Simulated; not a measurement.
## A computed series for MgNi3C: response to strain

Start from MgNi₃C in the anti-perovskite structure (space group Pm-3m, No. 221; non-magnetic).

```xyz
5
Lattice="3.7722 0.0000 0.0000 0.0000 3.7722 0.0000 0.0000 0.0000 3.7722" Properties=species:S:1:pos:R:3 pbc="T T T"
Mg     0.0000     0.0000     0.0000
Ni     0.0000     1.8861     1.8861
Ni     1.8861     0.0000     1.8861
Ni     1.8861     1.8861     0.0000
C      1.8861     1.8861     1.8861
```

Cartesian axes are those of the cell as printed.

Strains are applied to the cell and any free atomic positions relax; under biaxial strain the out-of-plane vector relaxes too.

The values are results of PBEsol, PAW, 420 eV (no spin-orbit coupling), not measurements.

Notes on the quantities. pressure: mean of the normal stresses, compression positive; energy relative to the base: free energy F.

```json
[
 {"change": "base", "space group": "Pm-3m (No. 221)", "pressure": "0.0 GPa", "volume per atom": "10.74 Å³", "energy relative to the base": "0 meV/atom"},
 {"change": "biaxial strain −1.05 %, plane normal [001], relaxed out of plane", "space group": "P4/mmm (No. 123)", "pressure": "[?]", "volume per atom": "[?]", "energy relative to the base": "+3.0 meV/atom"},
 {"change": "biaxial strain +0.71 %, plane normal [111], relaxed out of plane", "space group": "R-3m (No. 166)", "pressure": "-0.9 GPa", "volume per atom": "10.79 Å³", "energy relative to the base": "+0.7 meV/atom"},
 {"change": "isotropic strain −0.85 %", "space group": "Pm-3m (No. 221)", "pressure": "[?]", "volume per atom": "10.46 Å³", "energy relative to the base": "+4.3 meV/atom"},
 {"change": "uniaxial strain ε_zz = +3.83 %", "space group": "P4/mmm (No. 123)", "pressure": "-6.4 GPa", "volume per atom": "11.15 Å³", "energy relative to the base": "+16 meV/atom"}
]
```

### Question
Fill in the withheld entries from the trend.

### Answer

- biaxial strain −1.05 %, plane normal [001], relaxed out of plane, pressure: 2.9 GPa
- biaxial strain −1.05 %, plane normal [001], relaxed out of plane, volume per atom: 10.58 Å³
- isotropic strain −0.85 %, pressure: 5.2 GPa

Without a gap, meshes like the base's 12×12×12 leave anisotropic stresses uncertain by several tenths of a GPa, and small strain energies with them. Whether these cells are dynamically stable was not tested. Seeded moments were not kept for the base. All final runs are without spin polarisation.
